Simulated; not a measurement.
Start from PbS (space group P6_3/mmc, No. 194; a = 4.9507 Å, c = 5.9159 Å).

The values are results of plane-wave PAW DFT at the PBEsol level (unnamed code 420 eV), scalar-relativistic without spin-orbit coupling, not measurements.

Before the change:

The width of the top valence band is 2.02 eV and the volume per atom comes out as 31.39 Å³.

It is then changed as follows: a negative pressure of −1 GPa.

What does the calculation give for the enthalpy after the change?

The enthalpy H = E + PV relative to the base's energy amounts to -0.20 eV/atom.

How does this affect the width of the top valence band?

The width of the top valence band drops by 0.11 eV, from 2.02 eV to 1.92 eV.

Estimate the effect on the volume per atom.

The volume per atom increases by 0.73 Å³, from 31.39 Å³ to 32.12 Å³.

Estimate the effect on the mean gap deformation potential ΔEg/Δln V.

The mean gap deformation potential ΔEg/Δln V comes out as +1.6 eV.

With Pb present, leaving out spin-orbit coupling can shift gaps and masses markedly. Each relaxation kept the symmetry of its starting cell; stability was not tested. The base started in P6_3mc and relaxed to P6_3/mmc at this level. This is not the ambient-pressure structure of PbS.
